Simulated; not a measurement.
An input for (CdS)2/(CdSe)2 wurtzite (11-20) superlattice on CdS:

Input:
```yaml
crystal:
  lattice:
    - [7.26807257, 0.0, 0.0]
    - [0.0, 6.828895054, 0.0]
    - [0.0, 0.0, 8.793553354]
  atoms:
    - { symbol: Cd, position: [-0.007173244, 0.004837458, 0.00485337] }
    - { symbol: S, position: [0.004688572, 0.378942025, 0.001026685] }
    - { symbol: Cd, position: [0.673839944, 0.504837458, 0.00485337] }
    - { symbol: S, position: [0.661978128, 0.878942025, 0.001026685] }
    - { symbol: Cd, position: [0.492826756, 0.004837458, 0.23622573] }
    - { symbol: S, position: [0.504688572, 0.378942025, 0.240052415] }
    - { symbol: Cd, position: [0.173839944, 0.504837458, 0.23622573] }
    - { symbol: S, position: [0.161978128, 0.878942025, 0.240052415] }
    - { symbol: Cd, position: [0.00558406, -0.010284698, 0.486475118] }
    - { symbol: Se, position: [0.011213281, 0.378505214, 0.490374946] }
    - { symbol: Cd, position: [0.66108264, 0.489715302, 0.486475118] }
    - { symbol: Se, position: [0.655453419, 0.878505214, 0.490374946] }
    - { symbol: Cd, position: [0.50558406, -0.010284698, 0.754603982] }
    - { symbol: Se, position: [0.511213281, 0.378505214, 0.750704154] }
    - { symbol: Cd, position: [0.16108264, 0.489715302, 0.754603982] }
    - { symbol: Se, position: [0.155453419, 0.878505214, 0.750704154] }
basis:
  ecutwfc: 420
  ecutrho_ratio: 4
  xc_grid: 2
kpoints:
  mp_grid: { grid: [4, 4, 3] }
hamiltonian:
  xc: pbe
  dispersion: none
  pseudopotentials: { kind: paw }
scf:
  n_extra_bands: 19
  occupations: { method: fermi_dirac, width: 0.01 }
output:
  forces: true
  stress: true
  eigenstates:
    kpoints:
      - [0, 0, 0]
      - [0, 0, 0.5]
      - [0.5, 0.5, 0]
      - [0.5, 0, 0]
      - [0, 0.5, 0]
    e_range: [-4.0, 6.0]
    localisation: true
relax:
  f_tol: 0.02
  max_steps: 60
  cell: { fix: [a, b, angles], stress_tol: 0.08 }
```

The numbers are results of PBE (plane waves to 420 eV, PAW), not measurements. No spin–orbit coupling. Its k-point mesh 4×4×3, Fermi–Dirac width 0.01 eV.

Question: Write the closing report of this run, without the band table and long remarks, to eight decimals at most.

Answer: 
```
SCF converged after 4 iterations
Free energy (F): -91530.356265 eV
Harris-Foulkes:  -91530.356265 eV  (|F-HF|=2.62e-10)
Internal energy: -91530.356265 eV  (E = F + TS)
E sigma→0 (E₀):  -91530.356265 eV
Fermi energy:    7.243138 eV
--- Per-component energies (eV) ---
  E_band       = -5672.767344
  E_kinetic    = 4938.027699
  E_local      = -42733.552484  (includes V_loc(G=0)·N_el)
  E_nonlocal   = -2000.069957
  E_hartree    = 20051.794681
  E_xc         = -2217.455944
  E_vxc        = -2513.014954  (∫ρ·V_xc dr)
  E_paw        = -42714.692739  (= ΣΔE_a)
  E_vpaw       = -3467.742454  (= ΣTr[D̂ρ^β])
  E_aug_tail   = -0.002299  (compensation charges beyond the density's cutoff)
  E_ewald      = -26854.405222
  E_smearing   = 0.000000  (= −TS)
  E_closure    = 0.000000  (closes the sum)
  Σ components = -91530.356265   (vs F -91530.356265, Δ=0.00e0)
--- Forces (eV/Å), atoms counted from 1 ---
  atom   1  Cd    -0.00854067     0.00238307    -0.00807819
  atom   2  S     -0.00109246     0.00041996     0.00060013
  atom   3  Cd     0.00854067     0.00238307    -0.00807819
  atom   4  S      0.00109246     0.00041996     0.00060013
  atom   5  Cd    -0.00854067     0.00238307     0.00807819
  atom   6  S     -0.00109246     0.00041996    -0.00060013
  atom   7  Cd     0.00854067     0.00238307     0.00807819
  atom   8  S      0.00109246     0.00041996    -0.00060013
  atom   9  Cd    -0.00034260    -0.00225408    -0.00829962
  atom  10  Se    -0.00554058    -0.00054820    -0.01467131
  atom  11  Cd     0.00034260    -0.00225408    -0.00829962
  atom  12  Se     0.00554058    -0.00054820    -0.01467131
  atom  13  Cd    -0.00034260    -0.00225408     0.00829962
  atom  14  Se    -0.00554058    -0.00054820     0.01467131
  atom  15  Cd     0.00034260    -0.00225408     0.00829962
  atom  16  Se     0.00554058    -0.00054820     0.01467131
  max |Σ_I F_I| component: 2.98e-6 eV/Å
--- Stress (GPa, compression-positive) ---
        1.208943       0.000000       0.000000
        0.000000       1.637161       0.000000
        0.000000       0.000000       0.037571
  P = ⅓ Tr σ = 0.9612 GPa (9.612 kbar)
--- Relaxed structure (2 steps of the walk, 2 accepted, 1 SCFs on fresh bases) ---
  F+E_penalty+E_count = -91530.35626503 eV   max|allowed force component| = 1.467e-2 eV/Å   (the final SCF, on the basis selected at the relaxed cell)
  cell:  # Å, volume = 436.2009 Å³
    - [7.26807257, 0.0, 0.0]
    - [0.0, 6.82889505, 0.0]
    - [0.0, 0.0, 8.78854243]
  atoms:
    - { symbol: Cd, position: [-0.00751517, 0.00509197, 0.00416745] }
    - { symbol: S, position: [0.00488469, 0.37928016, 0.00088681] }
    - { symbol: Cd, position: [0.67418187, 0.50509197, 0.00416745] }
    - { symbol: S, position: [0.66178201, 0.87928016, 0.00088681] }
    - { symbol: Cd, position: [0.49248483, 0.00509197, 0.23691165] }
    - { symbol: S, position: [0.50488469, 0.37928016, 0.24019229] }
    - { symbol: Cd, position: [0.17418187, 0.50509197, 0.23691165] }
    - { symbol: S, position: [0.16178201, 0.87928016, 0.24019229] }
    - { symbol: Cd, position: [0.00523986, -0.01080703, 0.48684681] }
    - { symbol: Se, position: [0.01147649, 0.37843490, 0.49090689] }
    - { symbol: Cd, position: [0.66142684, 0.48919297, 0.48684681] }
    - { symbol: Se, position: [0.65519021, 0.87843490, 0.49090689] }
    - { symbol: Cd, position: [0.50523986, -0.01080703, 0.75423229] }
    - { symbol: Se, position: [0.51147649, 0.37843490, 0.75017221] }
    - { symbol: Cd, position: [0.16142684, 0.48919297, 0.75423229] }
    - { symbol: Se, position: [0.15519021, 0.87843490, 0.75017221] }
```

Cost: roughly 6 core-minutes.
